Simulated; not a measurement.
Start of a relaxation of (SnSe)6/(AgBr)6 rock salt (001) superlattice on AgBr (SnSe held in this type, which need not be the stable form):

```yaml
crystal:
  lattice:
    - [4.12950, 0.00000, 0.00000]
    - [0.00000, 4.12950, 0.00000]
    - [0.00000, 0.00000, 36.16200]
  atoms:
    - { symbol: Sn, position: [0.00000, 0.00000, 0.00000] }
    - { symbol: Se, position: [0.50000, 0.50000, 0.00000] }
    - { symbol: Sn, position: [0.50000, 0.50000, 0.08592] }
    - { symbol: Se, position: [0.00000, 0.00000, 0.08592] }
    - { symbol: Sn, position: [0.00000, 0.00000, 0.17184] }
    - { symbol: Se, position: [0.50000, 0.50000, 0.17184] }
    - { symbol: Sn, position: [0.50000, 0.50000, 0.25776] }
    - { symbol: Se, position: [0.00000, 0.00000, 0.25776] }
    - { symbol: Sn, position: [0.00000, 0.00000, 0.34368] }
    - { symbol: Se, position: [0.50000, 0.50000, 0.34368] }
    - { symbol: Sn, position: [0.50000, 0.50000, 0.42959] }
    - { symbol: Se, position: [0.00000, 0.00000, 0.42959] }
    - { symbol: Ag, position: [0.00000, 0.00000, 0.51293] }
    - { symbol: Br, position: [0.50000, 0.50000, 0.51293] }
    - { symbol: Ag, position: [0.50000, 0.50000, 0.59368] }
    - { symbol: Br, position: [0.00000, 0.00000, 0.59368] }
    - { symbol: Ag, position: [0.00000, 0.00000, 0.67442] }
    - { symbol: Br, position: [0.50000, 0.50000, 0.67442] }
    - { symbol: Ag, position: [0.50000, 0.50000, 0.75517] }
    - { symbol: Br, position: [0.00000, 0.00000, 0.75517] }
    - { symbol: Ag, position: [0.00000, 0.00000, 0.83592] }
    - { symbol: Br, position: [0.50000, 0.50000, 0.83592] }
    - { symbol: Ag, position: [0.50000, 0.50000, 0.91667] }
    - { symbol: Br, position: [0.00000, 0.00000, 0.91667] }
```

All values below come from PBE (plane waves to 420 eV, PAW). Spin–orbit coupling is left out. Its k-point mesh 8×8×1, Fermi–Dirac width 0.01 eV.

Held fixed: cell quantities a, b, angles; free forces relaxed under 0.02 eV/Å.

### Question
What does it relax into, and how much energy is released?

### Answer
The energy falls by 0.168 eV, and the end has space group P4/nmm, which the start had and the run cannot lower.

```yaml
crystal:
  lattice:
    - [4.12950, 0.00000, 0.00000]
    - [0.00000, 4.12950, 0.00000]
    - [0.00000, 0.00000, 35.80960]
  atoms:
    - { symbol: Sn, position: [0.00000, 0.00000, 0.00391] }
    - { symbol: Se, position: [0.50000, 0.50000, 0.00101] }
    - { symbol: Sn, position: [0.50000, 0.50000, 0.08623] }
    - { symbol: Se, position: [0.00000, 0.00000, 0.08598] }
    - { symbol: Sn, position: [0.00000, 0.00000, 0.17298] }
    - { symbol: Se, position: [0.50000, 0.50000, 0.17264] }
    - { symbol: Sn, position: [0.50000, 0.50000, 0.25662] }
    - { symbol: Se, position: [0.00000, 0.00000, 0.25695] }
    - { symbol: Sn, position: [0.00000, 0.00000, 0.34336] }
    - { symbol: Se, position: [0.50000, 0.50000, 0.34362] }
    - { symbol: Sn, position: [0.50000, 0.50000, 0.42568] }
    - { symbol: Se, position: [0.00000, 0.00000, 0.42859] }
    - { symbol: Ag, position: [0.00000, 0.00000, 0.50653] }
    - { symbol: Br, position: [0.50000, 0.50000, 0.51393] }
    - { symbol: Ag, position: [0.50000, 0.50000, 0.59420] }
    - { symbol: Br, position: [0.00000, 0.00000, 0.59167] }
    - { symbol: Ag, position: [0.00000, 0.00000, 0.67297] }
    - { symbol: Br, position: [0.50000, 0.50000, 0.67450] }
    - { symbol: Ag, position: [0.50000, 0.50000, 0.75662] }
    - { symbol: Br, position: [0.00000, 0.00000, 0.75510] }
    - { symbol: Ag, position: [0.00000, 0.00000, 0.83540] }
    - { symbol: Br, position: [0.50000, 0.50000, 0.83793] }
    - { symbol: Ag, position: [0.50000, 0.50000, 0.92306] }
    - { symbol: Br, position: [0.00000, 0.00000, 0.91567] }
```
